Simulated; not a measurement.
Response to strain in GaCuSe2

The parent structure is GaCuSe₂ in the chalcopyrite structure (space group I-42d, No. 122; a = 5.672 Å, c = 11.263 Å). Axes: x, y, z lie along a, b, c of the conventional cell.

Strains are applied to the cell and any free atomic positions relax; under biaxial strain the out-of-plane vector relaxes too.

Levels (PAW, earlier PAW set): PBE (420 eV, scalar-relativistic without spin-orbit coupling); r2SCAN (500 eV, without spin-orbit coupling).

The base cell above is that of PBE; each level relaxes its own structures.

Notes on the quantities. energy relative to the base: free energy F.

```tsv
case	energy relative to the base, PBE	energy relative to the base, r2SCAN
biaxial strain −0.62 %, plane normal [001], relaxed out of plane	+0.4 meV/atom	+0.4 meV/atom
biaxial strain +2.13 %, plane normal [001], relaxed out of plane	+4.8 meV/atom	…
isotropic strain −4.67 %	+100 meV/atom	+112 meV/atom
uniaxial strain ε_xx = −5.24 %	+17 meV/atom	+19 meV/atom
uniaxial strain ε_yy = −0.81 %	+0.4 meV/atom	+0.4 meV/atom
uniaxial strain ε_zz = −3.32 %	+6.8 meV/atom	…
tensor shear ε_xy = −3.86 %	+17 meV/atom	…
```

Question: Complete the table.

Answer: 
- biaxial strain +2.13 %, plane normal [001], relaxed out of plane, energy relative to the base, r2SCAN: +5.1 meV/atom
- uniaxial strain ε_zz = −3.32 %, energy relative to the base, r2SCAN: +7.5 meV/atom
- tensor shear ε_xy = −3.86 %, energy relative to the base, r2SCAN: +18 meV/atom

The two levels differ by at most about 11 meV/atom. Near ties aside, they put the cases in the same order.

No phonon test of stability was made. The final runs are not spin-polarised.
